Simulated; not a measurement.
Base system: Fe in the bcc (W type) structure (space group Im-3m, No. 229; ferromagnetic; relaxed with 0.1 eV smearing).

```xyz
1
Lattice="-1.3937 1.3937 1.3937 1.3937 -1.3937 1.3937 1.3937 1.3937 -1.3937" Properties=species:S:1:pos:R:3 pbc="T T T"
Fe     0.0000     0.0000     0.0000
```

Calculations: plane-wave PAW DFT at the PBEsol level (unnamed code 420 eV), scalar-relativistic without spin-orbit coupling.

Base values:

| Quantity | Result |
|---|---|
| Band gap | zero |

Perturbation: every lattice vector is stretched by 0.48 %, atoms relaxed at fixed cell.

Q: Predict the new energy relative to the base and band gap.

A: The energy rises by 1.5 meV/atom; the band gap remains zero.

The magnetic state is the one reached from the starting moments; the real material's order can differ, and small cells can't hold many antiferromagnetic ones. The cells carry an imposed strain or load. Stability against distortions was not tested. The base started in Fmmm and relaxed to Im-3m at this level.
